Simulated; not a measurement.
Functionals compared on the (111)A surface of zinc-blende InP, In-terminated, 2x2 with 3 OH on 4 top atoms (bottom of the slab: 3 H on 4 bottom sites), in the program (plane waves, PAW). The structure was relaxed with PBE; the other rows are single points on it. Cutoff 420 eV (500 eV for r2SCAN).

Set-up: 41 atoms, 15.3 Å thick at the start with caps and adatoms; mesh 3x3x1; 0.025 eV smearing; dipole correction on; 8 atoms held, the rest relaxed; no symmetry held; no spin, no spin-orbit, no U. It is one candidate, not shown to be the stable structure of the face. These notes are the PBE run's.

| functional | gap of the slab on its k-mesh (eV) | highest filled level below the top vacuum level (eV) | rough cost of the single point |
|---|---|---|---|
| PBE | 0.86 | 6.56 | – |
| r2SCAN | 1.25 | 6.83 | around 10 core-minutes (rough) |

The program is an electronic-structure code.
